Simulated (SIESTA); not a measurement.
Band structure of HfS₂ (P-3m1, 3 atoms in the cell).

```yaml
crystal:
  lattice:
    - [3.61709, 0.00000, 0.00000]
    - [-1.80855, 3.13250, 0.00000]
    - [0.00000, 0.00000, 6.01802]
  atoms:
    - { symbol: Hf, position: [0.00000, 0.00000, 0.00000] }
    - { symbol: S, position: [0.66667, 0.33333, 0.76395] }
    - { symbol: S, position: [0.33333, 0.66667, 0.23605] }
```

Level of theory: SIESTA 5.4.2 with GGA PBE, numerical atomic orbitals TZP, PseudoDojo PBE standard norm-conserving potentials (rewritten from UPF to PSML).

Settings: XC.functional = GGA; XC.authors = PBE; potentials = PseudoDojo PBE standard; PAO.BasisSize = TZP; PAO.EnergyShift = 0.01 Ry; MeshCutoff = 400 Ry; kgrid.MonkhorstPack = 7 7 4; OccupationFunction = FD; ElectronicTemperature = 10 K; MaxSCFIterations = 150; SCF.Mixer.Method = Pulay; SCF.Mixer.Weight = 0.2; SCF.Mixer.History = 8; SCF.DM.Tolerance = 1.0E-05.

The starting cell comes from a database of computed structures (which also holds hypothetical and non-ambient phases and stackings), without a prior relaxation at this level. Its lattice was rescaled by a random factor within 2.5 % of one. Spin-orbit coupling is off. Values carry the incompleteness of an atom-centred basis.

### Question
Predict the gap along the standard path and the places of the band edges.

### Answer
The gap along the path is 1.04 eV, from a point between Γ and M to L; the smallest direct gap on it is 1.87 eV.

Levels in eV from the top of the valence band on the path, bands 9 to 13:
```tsv
point	9	10	11	12	13
Γ	-2.93	-0.05	0.00	0.00	1.87
M	-2.60	-2.53	-1.79	-1.27	1.21
K	-3.61	-2.13	-2.13	-1.68	2.54
A	-2.91	-1.61	-0.10	-0.10	1.83
L	-2.70	-2.42	-1.09	-0.90	1.04
H	-3.75	-2.11	-1.85	-1.85	2.67
```

Higher empty bands are left out: an atom-centred basis made for the valence describes them poorly.
